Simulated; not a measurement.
## CsSnI3, response to strain

Take CsSnI3 in the cubic perovskite structure (space group Pm-3m, No. 221; a = 6.2713 Å) as the base.

Strains are applied to the cell and any free atomic positions relax.

Computed with PBE, no spin-orbit coupling.

Notes on the quantities. energy relative to the base: free energy F; electron mass: degenerate bands, along [100].

```tsv
case	band gap	energy relative to the base	pressure	electron mass	hole mass
base	0.45 eV	0 meV/atom	1.1 kbar	0.035, 0.75, 0.75 mₑ (at R)	0.048 mₑ (at R)
isotropic strain +0.60 %	0.53 eV	+0.2 meV/atom	-1.7 kbar	0.040, 0.76, 0.76 mₑ (at R)	0.056 mₑ (at R)
isotropic strain +1.20 %	0.60 eV	+1.8 meV/atom	?	0.044, 0.78, 0.78 mₑ (at R)	0.065 mₑ (at R)
isotropic strain +1.80 %	0.66 eV	+4.9 meV/atom	-6.5 kbar	0.048, 0.80, 0.80 mₑ (at R)	0.073 mₑ (at R)
isotropic strain +2.40 %	0.73 eV	+9.2 meV/atom	-8.5 kbar	0.052, 0.82, 0.82 mₑ (at R)	0.082 mₑ (at R)
isotropic strain +3.00 %	?	?	-10.4 kbar	0.055, 0.83, 0.83 mₑ (at R)	0.090 mₑ (at R)
```

### Question
Some entries are withheld; estimate them.

### Answer

- isotropic strain +1.20 %, pressure: -4.2 kbar
- isotropic strain +3.00 %, band gap: 0.79 eV
- isotropic strain +3.00 %, energy relative to the base: +15 meV/atom

Spin-orbit coupling, missing from the scalar runs, can matter with I. Effective masses come from finite differences of ±0.01 Å⁻¹. Stability against distortions was not tested. Many cubic perovskites are stable only at high temperature; tilts and polar distortions were not tested.
